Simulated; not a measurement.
Ag, response to strain

The parent structure is Ag in the fcc (Cu type) structure (space group Fm-3m, No. 225; a = 4.148 Å; relaxed with 0.1 eV smearing). Axes: x, y, z lie along the cube axes.

Strains are applied to the cell and any free atomic positions relax; under biaxial strain the out-of-plane vector relaxes too.

Computed with PBE (PAW, no spin-orbit coupling).

Notes on the quantities. pressure: mean of the normal stresses, compression positive; energy relative to the base: free energy F.

| change | volume per atom | pressure | space group | energy relative to the base |
|---|---|---|---|---|
| base | 17.85 Å³ | 0.0 GPa | Fm-3m (No. 225) | 0 meV/atom |
| biaxial strain −0.84 %, plane normal [001], relaxed out of plane | (withheld) | (withheld) | I4/mmm (No. 139) | (withheld) |
| biaxial strain +1.25 %, plane normal [001], relaxed out of plane | 17.95 Å³ | -0.5 GPa | I4/mmm (No. 139) | +1.1 meV/atom |
| biaxial strain +1.56 %, plane normal [110], relaxed out of plane | 18.13 Å³ | -1.3 GPa | Immm (No. 71) | +3.5 meV/atom |
| isotropic strain −4.58 % | 15.51 Å³ | 19.2 GPa | Fm-3m (No. 225) | +120 meV/atom |
| isotropic strain +3.79 % | 19.95 Å³ | -7.3 GPa | Fm-3m (No. 225) | +55 meV/atom |
| uniaxial strain ε_xx = −5.27 % | 16.91 Å³ | 5.8 GPa | I4/mmm (No. 139) | +19 meV/atom |
| uniaxial strain ε_zz = −4.96 % | 16.96 Å³ | 5.4 GPa | I4/mmm (No. 139) | +17 meV/atom |
| uniaxial strain ε_zz = −1.80 % | 17.53 Å³ | 1.7 GPa | I4/mmm (No. 139) | +2.1 meV/atom |
| uniaxial strain ε_zz = +0.14 % | 17.87 Å³ | -0.1 GPa | I4/mmm (No. 139) | 0.0 meV/atom |

Problem. Fill in the withheld entries from the trend.

Solution. 
- biaxial strain −0.84 %, plane normal [001], relaxed out of plane, volume per atom: 17.77 Å³
- biaxial strain −0.84 %, plane normal [001], relaxed out of plane, pressure: 0.4 GPa
- biaxial strain −0.84 %, plane normal [001], relaxed out of plane, energy relative to the base: +0.6 meV/atom

A biaxial case was relaxed in a doubled cell and then solved in the primitive one. Stability against distortions was not tested.
